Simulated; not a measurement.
Starting structure for a constructed model of the (111) surface of fcc Pt, (√3x√3)R30° surface alloy, Au on one Pt site of the top plane (bottom of the slab: a bare face, its two planes held).

```xyz
18
Lattice="4.2108 2.4311 0.0000 -4.2108 2.4311 0.0000 0.0000 0.0000 27.5000" Properties=species:S:1:pos:R:3 pbc="T T T"
Pt    -2.8072     1.6207     8.0198
Pt     0.0000     1.6207     8.0198
Pt     2.8072     1.6207     8.0198
Pt    -1.4036     0.8104    10.3119
Pt     1.4036     0.8104    10.3119
Pt     0.0000     3.2415    10.3119
Pt     0.0000     0.0000    12.6040
Pt    -1.4036     2.4311    12.6040
Pt     1.4036     2.4311    12.6040
Pt    -2.8072     1.6207    14.8960
Pt     0.0000     1.6207    14.8960
Pt     2.8072     1.6207    14.8960
Pt    -1.4036     0.8104    17.1881
Pt     1.4036     0.8104    17.1881
Pt     0.0000     3.2415    17.1881
Au     0.0000     0.0000    19.4802
Pt    -1.4036     2.4311    19.4802
Pt     1.4036     2.4311    19.4802
```

These are PBE (plane waves to 420 eV, PAW) values and carry that method's errors.

Slab: 18 atoms, 11.5 Å thick at the start; k 9x9x1, smearing 0.1 eV, dipole-corrected; 6 atoms held, the rest relaxed; start symmetry kept, larger cells not searched; no spin, no spin-orbit, no U. Held atoms (counted from 1): 1, 2, 3, 4, 5, 6.

Q: Which atoms move most when this structure relaxes, how far, and what energy is gained?

A: the energy falls by 0.12 eV. It is one candidate, not shown to be the stable structure of the face. Moves over a fifth of the largest (Å, atoms counted from 1):

```csv
atom,Δx,Δy,Δz
Au16,0.00,0.00,0.22
```

Path of the relaxation:

```csv
step,E − E_final (eV),largest force component (eV/Å)
1,0.118,1.105
2,0.013,0.216
3,0.001,0.055
4,0.000,0.007
```
